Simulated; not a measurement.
**Several settings converged on NiGe (Pnma, 8 atoms in the cell)**

```
CELL_PARAMETERS angstrom
      5.30300     0.00000     0.00000
      0.00000     3.43366     0.00000
      0.00000     0.00000     5.74188
ATOMIC_POSITIONS crystal
  Ni 0.50554 0.25000 0.69073
  Ni 0.49446 0.75000 0.30927
  Ni 0.99446 0.75000 0.19073
  Ni 0.00554 0.25000 0.80927
  Ge 0.68966 0.25000 0.08698
  Ge 0.31034 0.75000 0.91302
  Ge 0.81034 0.75000 0.58698
  Ge 0.18966 0.25000 0.41302
```

Base method: LDA (PW92), default PAW files made with PBE (plane waves).

Base settings: basis.ecutwfc = 30.9 Ry; kpoints.mp_grid.grid = 4 7 4; hamiltonian.xc = lda; hamiltonian.pseudopotentials = {kind: paw} (the program's default PAW files); scf.occupations.method = fermi_dirac; scf.occupations.width = 0.0073 Ry.

**Zone-centre phonons against the cutoff**

In this ladder: phonons.method = dfpt.

The mesh stays at the base's, so the ladder's end is converged at best in this setting alone.

Frequencies are those of the unrelaxed cell, without the LO-TO term of polar crystals.

Only quantities that move along the ladder and can be compared are tabulated.

| basis.ecutwfc | highest zone-centre frequency (cm⁻¹) | lowest optical frequency (cm⁻¹) |
|---|---|---|
| 15.4 Ry | 344.8 | 27.3 |
| 21.7 Ry | 274.2 | 104.1 |
| 30.9 Ry | 275.7 | 105.9 |
| 46.3 Ry | 275.6 | 105.9 |

Coarsest basis.ecutwfc that holds the highest zone-centre frequency within 10 cm⁻¹ of the last step, with all finer ones: 21.7 Ry; the step before is off by 69 cm⁻¹.

Coarsest basis.ecutwfc that holds the lowest optical frequency within 2 cm⁻¹ of the last step, with all finer ones: 21.7 Ry; the step before is off by 79 cm⁻¹.

**Zone-centre phonons against the mesh**

In this ladder: phonons.method = dfpt.

Frequencies are those of the unrelaxed cell, without the LO-TO term of polar crystals.

Only quantities that move along the ladder and can be compared are tabulated.

```tsv
kpoints.mp_grid.grid	highest zone-centre frequency (cm⁻¹)	lowest optical frequency (cm⁻¹)
2 3 2	278.1	114.2
3 5 3	274.7	102.8
4 7 4	275.7	105.9
5 7 5	274.8	106.0
6 9 6	274.6	105.5
```

Coarsest kpoints.mp_grid.grid that holds the highest zone-centre frequency within 1 cm⁻¹ of the last step, with all finer ones: 5 7 5; 3 5 3 is as close only by chance, since the finer 4 7 4 lies just outside.

Coarsest kpoints.mp_grid.grid that holds the lowest optical frequency within 5 cm⁻¹ of the last step, with all finer ones: 3 5 3; the step before is off by 8.7 cm⁻¹.

On the base run: the starting cell comes from a database of computed structures (which also holds hypothetical and non-ambient phases and stackings), without a prior relaxation at this level. Its lattice was rescaled by up to half a per cent. Spin polarisation is off. In the base run, with a pressure of about -4 GPa the cell is away from its equilibrium volume at this level.

Keys are those of the program.
